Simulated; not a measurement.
# How far PBE and r2SCAN part for RbCl, pressure 3 GPa

The parent structure is RbCl in the rock salt structure (space group Fm-3m, No. 225; a = 6.698 Å).

(Cell as relaxed with PBE.)

Levels (PAW): PBE (420 eV, no spin-orbit coupling); r2SCAN (500 eV, without spin-orbit coupling).

Each level relaxes its own structure.

| base | PBE | r2SCAN |
|---|---|---|
| volume per atom | 37.56 Å³ | 36.16 Å³ |
| lattice parameter a | 6.698 Å | 6.614 Å |
| band gap | 4.84 eV | 5.55 eV |

Modification: a hydrostatic pressure of 3 GPa. The rock salt structure is kept, though real RbCl takes the CsCl structure at this pressure.

```tsv
quantity	PBE	r2SCAN
shift of the gap caused by the change	+0.48 eV	+0.45 eV
band gap	5.32 eV	6.00 eV
volume per atom	32.45 Å³	31.79 Å³
```

PBE's shift of the gap caused by the change lies 0.035 eV above r2SCAN's; PBE's band gap lies 0.68 eV below r2SCAN's; PBE's volume per atom lies 0.66 Å³ above r2SCAN's (2.1 %). Neither level is exact; r2SCAN is the comparison here, not a measurement.

Load acts through the strain it causes; cell and atoms are relaxed under it. No phonon test of stability was made.
